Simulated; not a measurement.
# Ni3Sn4 (space group C2/m, No. 12; non-magnetic)

```cif
data_Ni3Sn4
_chemical_formula_sum 'Ni3 Sn4'
_space_group_name_H-M_alt 'P 1'
_space_group_IT_number 1
_cell_length_a 6.38330
_cell_length_b 6.38330
_cell_length_c 5.18879
_cell_angle_alpha 104.516
_cell_angle_beta 104.516
_cell_angle_gamma 36.842
loop_
_space_group_symop_operation_xyz
  'x, y, z'
loop_
_atom_site_label
_atom_site_type_symbol
_atom_site_fract_x
_atom_site_fract_y
_atom_site_fract_z
_atom_site_occupancy
Ni1 Ni 0.00000 0.00000 0.00000 1
Ni2 Ni 0.78411 0.78411 0.66403 1
Ni3 Ni 0.21589 0.21589 0.33597 1
Sn1 Sn 0.57241 0.57241 0.31291 1
Sn2 Sn 0.42759 0.42759 0.68709 1
Sn3 Sn 0.82875 0.82875 0.18890 1
Sn4 Sn 0.17125 0.17125 0.81110 1
```

All numbers come from an electronic-structure code, PBEsol, PAW, cutoff 420 eV, no SOC. Settings: 11×11×8 k-points, 0.05 eV Fermi–Dirac smearing.

* **Volume per atom**: 17.47 Å³
* **Density**: 8.84 g/cm³
* **Band gap**: zero
* **Total energy**: -5887.995 eV/atom (σ→0; compares only within this code and set-up)

Whether these cells are dynamically stable was not tested. Starting moments died away, wholly or in part, for the base; another magnetic solution may exist. The final runs are not spin-polarised.
